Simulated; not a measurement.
We consider CsCl-type AlPd (cell taken from a computed entry), described by PBEsol (PAW).

Run with plane-wave cutoff 520 eV, 18×18×18 k mesh, Fermi–Dirac smearing 0.05 eV, scalar-relativistic PAW data made under PBE.

Cell (relaxed at this level):

```cif
data_AlPd
_chemical_formula_sum 'Al1 Pd1'
_space_group_name_H-M_alt 'P 1'
_space_group_IT_number 1
_cell_length_a 3.04206
_cell_length_b 3.04206
_cell_length_c 3.04206
_cell_angle_alpha 90.000
_cell_angle_beta 90.000
_cell_angle_gamma 90.000
loop_
_space_group_symop_operation_xyz
  'x, y, z'
loop_
_atom_site_label
_atom_site_type_symbol
_atom_site_fract_x
_atom_site_fract_y
_atom_site_fract_z
_atom_site_occupancy
Al1 Al 0.00000 0.00000 0.00000 1
Pd1 Pd 0.50000 0.50000 0.50000 1
```

Question: Give the computed bulk modulus B0.

Answer: 
- bulk modulus B0: 171 GPa

The run finds no gap.

Note: the bulk modulus is −V dP/dV from two relaxed cells at ±2 % in volume; the relaxation could not lower the start's symmetry, so the cell can be a saddle point above a distorted one.
